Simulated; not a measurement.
H on the 1x1 (0001) surface of epsilon TaN (cut with top plane 2 Ta), one in a 1x1 cell, energies for each (23.7 Å²). Energies are against ½ H2(g), without zero-point or thermal terms; each row is named by its start.

Host crystal: epsilon TaN, a metal or without a clear band gap (PBE).

Calculation: PBE (plane waves to 420 eV, PAW).

Set-up: 21 atoms, 8.7 Å thick at the start under the adsorbate (thin: gaps and levels are the slab's own); mesh 6x6x1; 0.1 eV smearing; dipole correction on; 8 atoms held, the rest relaxed; each run with such symmetry as its start has; no spin, no spin-orbit, no U, no dispersion correction.

A negative adsorption energy means that the adsorbate is more stable on the surface than in its reference. Starts that drift may end in the same place. Heights count from the host atoms within 0.3 Å of the top one.

| starting site | E_ads (eV) | height (Å) | nearest host atom (Å) | bonded to | Δ work function (eV) | lateral drift (Å) |
|---|---|---|---|---|---|---|
| top Ta | -0.33 | 1.84 | Ta 1.83 | Ta | 0.81 | 0.0 |
| over Ta at depth 1.4 Å | (withheld) | 0.58 | Ta 1.92 | Ta | -0.21 | 0.0 |
| over N at depth 1.4 Å | -1.44 | 1.22 | Ta 1.93 | 2 Ta | 0.06 | 0.5 |
| hollow beside Ta | -1.44 | 1.22 | Ta 1.93 | 2 Ta | 0.06 | 1.4 |

Question: What belongs in the gaps?

Answer: 
- over Ta at depth 1.4 Å, E_ads (eV): -0.04
